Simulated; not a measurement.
# Nearest Ag–Ag distance (Å)

A. AgCl (rock salt, Fm-3m)
B. AgBr (rock salt, Fm-3m)

Plane-wave PAW calculations with the program, its PAW set soft_1. Each column's cells are at rest at that level. The structures are the rest points that the relaxations reached, not proven lowest. Mean over the atoms of the rarer kind, with the range where they differ.

| system | PBE | r2SCAN (own geometry) |
|---|---|---|
| A | 3.969 | ? |
| B | 4.131 | 4.091 |

Task: Fill in the missing entries.

Result: 
- A, r2SCAN (own geometry): 3.923
